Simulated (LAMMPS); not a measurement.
System: a symmetric tilt boundary about [001] in Pd (fcc), boundary plane (12 7 0) of one grain on (12 -7 0) of the other.

Computed with classical force field (static), pair style eam, the elements' _u3.eam files (universal-3 set of Foiles, Baskes and Daw); code LAMMPS.

```json
{
  "boundary energy (lowest found)": "0.829 J/m²",
  "excess_volume": "0.19 Å",
  "Σ": "193",
  "rotation_about_the_axis": "60.51 °",
  "disorientation (full cubic symmetry)": "29.49 °",
  "largest_excess_energy_of_an_atom": "0.45 eV",
  "lattice constant at 0 K": "3.890 Å",
  "cost": "around 2.1 core-minutes (rough)"
}
```

Potential: the _u3.eam files of the LAMMPS distribution; the Cu file's header cites Foiles et al, Phys Rev B, 33, 7983 (1986).
